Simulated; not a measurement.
cubic perovskite KTaO3, (001) cell, strained to SrZrO3 (untilted and non-polar, as the cell's symmetry holds it, where a distortion can lie lower; held in plane at the lattice of SrZrO3): strain +3.66 and +3.66 % in plane, -1.21 % along the normal after relaxing.

```xyz
5
Lattice="4.1721 0.0000 0.0000 0.0000 4.1721 0.0000 0.0000 0.0000 3.9759" Properties=species:S:1:pos:R:3 pbc="T T T"
K      0.0000     0.0000     0.0000
O      2.0860     2.0860     0.0000
Ta     2.0860     2.0860     1.9880
O      2.0860     0.0000     1.9880
O      0.0000     2.0860     1.9880
```

Values marked by level come from PBE (plane waves to 420 eV, PAW); r2SCAN (plane waves to 500 eV, PAW); HSE06 (plane waves to 420 eV, PAW). Geometries and values that name no level are of the first. Spin–orbit coupling is left out; the runs are not spin-polarised; PBE gaps are too small against experiment. Its k-point mesh 8×8×8, Fermi–Dirac width 0.01 eV. HSE06 ran on meshes of its own (5×5×5); its edges and gaps are taken over the mesh and over extra points off it, mostly where PBE has its edges.

All levels ran on one geometry.

| level | mesh | gap (eV) | valence edge over the mean potential (eV) | conduction edge (eV) |
|---|---|---|---|---|
| PBE | 8×8×8 | 1.92 | 3.30 | 5.22 |
| r2SCAN | 8×8×8 | 2.29 | 2.92 | 5.21 |
| HSE06 | 5×5×5 | … | … | … |

Fill in the missing entries.


- HSE06, gap (eV): 3.18
- HSE06, valence edge over the mean potential (eV): 2.23
- HSE06, conduction edge (eV): 5.41
